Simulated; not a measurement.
## Element substitutions in Mg

Consider Mg in the hcp (Mg type) structure (space group P6_3/mmc, No. 194; a = 3.167 Å, c = 5.188 Å).

Each row replaces one element on all its sites; cell and atoms are relaxed.

Computed with PBEsol (plane waves to 420 eV, PAW, no spin-orbit coupling).

```
variant  c/a ratio  shortest interatomic distance
-------  ---------  -----------------------------
base         1.638                        3.167 Å
Mg → Be      1.574                        2.203 Å
Mg → Ca      1.651                        3.849 Å
Mg → Ba      1.635                        4.341 Å
Mg → Sr          ?                              ?
```

Question: Complete the table.

Answer: 
- Mg → Sr, c/a ratio: 1.643
- Mg → Sr, shortest interatomic distance: 4.190 Å

Stability against distortions was not tested. Ba is bcc at room temperature and ambient pressure, and takes the hcp structure only under pressure; here it is relaxed at zero pressure. This is not the structure that Ca has at room temperature and ambient pressure. This is not the structure that Sr has at room temperature and ambient pressure.

The program is a quantum-chemistry and plane-wave code.
